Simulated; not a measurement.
What electrons 1.0×10^21 cm⁻³ does to MgO

The reference is MgO in the rock salt structure (space group Fm-3m, No. 225; a = 4.2141 Å).

It is then changed as follows: 0.0187 electrons added to each cell, a density of 1.0×10^21 cm⁻³, with a uniform compensating background at fixed cell and a 300 K Fermi–Dirac width.

All numbers come from PBEsol (plane waves to 420 eV, PAW, no spin-orbit coupling). k-mesh 31×31×31 (Γ-centred); smearing 0.0259 eV (Fermi–Dirac).

| quantity | base | changed | shift |
|---|---|---|---|
| gap between the host's bands | 4.62 eV | 4.60 eV | -0.02 eV |
| gap character | direct at Γ | direct at Γ | – |
| Fermi level relative to the doped band's edge (positive inside the band; to 0.05 eV) | – | +0.85 eV | – |

Final structure:

```yaml
crystal:
  lattice:
    - [0.00000, 2.10706, 2.10706]
    - [2.10706, 0.00000, 2.10706]
    - [2.10706, 2.10706, 0.00000]
  atoms:
    - { symbol: O, position: [0.00000, 0.00000, 0.00000] }
    - { symbol: Mg, position: [0.50000, 0.50000, 0.50000] }
```
Cell charge -0.018709.

Carriers are added with a uniform compensating background; total energy and stress of such cells depend on the potential's zero and are not compared. Semilocal Kohn–Sham gaps tend to fall short of experiment. Each relaxation kept the symmetry of its starting cell; stability was not tested.

The program is a code for electronic structure.
